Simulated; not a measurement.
A structure of Ag(Ga,In)S2 alloy cell Ag4Ga3InS8 (chalcopyrite start) off equilibrium:

```yaml
crystal:
  lattice:
    - [5.81128, 0.00000, 0.00000]
    - [0.00000, 5.81128, 0.00000]
    - [0.00000, 0.00000, 10.82164]
  atoms:
    - { symbol: Ag, position: [0.00000, 0.00000, 0.00000] }
    - { symbol: Ag, position: [0.50000, 0.50000, 0.50000] }
    - { symbol: Ag, position: [0.00000, 0.50000, 0.25607] }
    - { symbol: Ag, position: [0.50000, 0.00000, 0.74393] }
    - { symbol: Ga, position: [0.00000, 0.00000, 0.50000] }
    - { symbol: In, position: [0.50000, 0.50000, 0.00000] }
    - { symbol: Ga, position: [0.50000, 0.00000, 0.25824] }
    - { symbol: Ga, position: [0.00000, 0.50000, 0.74176] }
    - { symbol: S, position: [0.21620, 0.24940, 0.62051] }
    - { symbol: S, position: [0.72965, 0.76705, 0.13744] }
    - { symbol: S, position: [0.76705, 0.27036, 0.86256] }
    - { symbol: S, position: [0.24940, 0.78380, 0.37949] }
    - { symbol: S, position: [0.27036, 0.23295, 0.13744] }
    - { symbol: S, position: [0.78380, 0.75060, 0.62051] }
    - { symbol: S, position: [0.75060, 0.21620, 0.37949] }
    - { symbol: S, position: [0.23295, 0.72965, 0.86256] }
```

Method: PBE (plane waves to 420 eV, PAW). No spin–orbit coupling. Its k-point mesh 4×4×2, Fermi–Dirac width 0.01 eV.

Question: What forces act on the atoms (eV/Å, in the order given), and what is the pressure?

Answer: 
```tsv
atom	Fx	Fy	Fz
Ag1	0.000	0.000	0.000
Ag2	0.000	0.000	0.000
Ag3	0.000	0.000	0.048
Ag4	0.000	0.000	-0.048
Ga5	0.000	0.000	0.000
In6	0.000	0.000	0.000
Ga7	0.000	0.000	0.144
Ga8	0.000	0.000	-0.144
S9	-0.046	0.082	0.044
S10	-0.163	-0.183	-0.193
S11	-0.183	0.163	0.193
S12	0.082	0.046	-0.044
S13	0.163	0.183	-0.193
S14	0.046	-0.082	0.044
S15	-0.082	-0.046	-0.044
S16	0.183	-0.163	0.193
```

Pressure: 0.03 GPa.
